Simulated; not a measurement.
HgSe: Se → Br

The parent structure is HgSe in the zinc blende structure (space group F-43m, No. 216; a = 6.260 Å).

Now apply this change: every Se is replaced by Br; the structure is relaxed again.

All numbers come from PBE (PAW; 420 eV plane waves; no spin-orbit coupling), earlier PAW set. Γ-centred 12×12×12 mesh, Fermi–Dirac width 0.05 eV, for the changed cell.

The volume per atom rises by 10.47 Å³ (30.66 Å³ → 41.13 Å³) and the density shrinks by 1.91 g/cm³ (7.57 g/cm³ → 5.66 g/cm³). The lattice parameter a rises by 0.644 Å (6.260 Å → 6.904 Å) and the space group stays F-43m (No. 216). The band gap stays zero.

Final structure:

```
HgBr
1.0
    0.00000     3.45181     3.45181
    3.45181     0.00000     3.45181
    3.45181     3.45181     0.00000
Br Hg
1 1
Direct
  0.25000   0.25000   0.25000
  0.00000   0.00000   0.00000
```

Spin-orbit coupling, missing from the scalar runs, can matter with Hg. Whether these cells are dynamically stable was not tested. As relaxed here, HgBr is a hypothetical phase, not in the database extracts checked. The final runs are not spin-polarised. An odd electron count without spin: HgBr. The zero or small gap of HgSe can change with the level of theory.
